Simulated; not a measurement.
A bare Li wire along [100], 5 atoms a period, stretched and compressed along its axis from its relaxed period of 3.305 Å, atoms relaxed at each length.

Calculation: PBE (plane waves to 420 eV, PAW). Mesh 1×1×18. No spin polarisation. Isolated but for its images some 11 Å away. An idealised model, cut from the bulk lattice. Only distortions within the start's symmetry and period were free. Buckling under compression is shut out by symmetry and the short period. Energies are free energies at a Fermi–Dirac width of 0.05 eV, from the unstrained cell.

```
strain (%)  energy (meV a period)  axial force (nN)
----------  ---------------------  ----------------
-3.0                          +11             -0.37
-1.5                           +3             -0.17
0.0                             0              0.00
+1.5                           +3             +0.16
+3.0                          +10             +0.30
+6.0                          +34             +0.51
```

The slope of the force at zero strain is 11 nN.
